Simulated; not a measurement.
How the band gap of fluorite ZrO₂ (high-temperature phase) moves with the method

No measured value is used here.

```csv
level (code),value (eV),cell (Å³/atom)
LDA+SOC,(withheld),10.99
BLYP,(withheld),10.99
PBE+SOC,3.36 (indirect),10.99
PBE-D3(BJ),3.36,10.97
PBE-D4,3.36,10.99
rVV10,3.28,11.33
r²SCAN+SOC,3.89 (indirect),10.99
B3LYP (VWN-RPA form),(withheld),10.99
PBE0,5.73,10.99
r²SCAN0,6.12,10.99
Hartree–Fock,13.86,11.07
```

Problem. Fill in the missing entries.

Solution. 
- LDA+SOC, value (eV): 3.25 (indirect)
- BLYP, value (eV): 3.41
- B3LYP (VWN-RPA form), value (eV): 5.30

Computed values are for a static lattice. Levels without +SOC have no spin–orbit coupling; where heavier elements are present it shifts gaps, mostly down, and can invert bands.  LDA+SOC, BLYP, PBE+SOC, PBE-D3(BJ), PBE-D4, rVV10, r²SCAN+SOC, B3LYP (VWN-RPA form), PBE0, r²SCAN0, Hartree–Fock: symmetry holds this phase in the static calculation, where it need not be a minimum. PBE-D3(BJ), PBE-D4, rVV10: the gap is read on the k mesh or supercell of the run alone and can be too large. Values are at one fixed cell taken from a published first-principles study, except: PBE-D3(BJ) at the level's own equilibrium cell; PBE-D4 at the level's own equilibrium cell; rVV10 at the level's own equilibrium cell; Hartree–Fock at the level's own equilibrium cell. Cutoffs and k meshes differ between the levels. The program's density-functional and Hartree–Fock values are scalar-relativistic unless marked +SOC, with PAW data made under PBE.
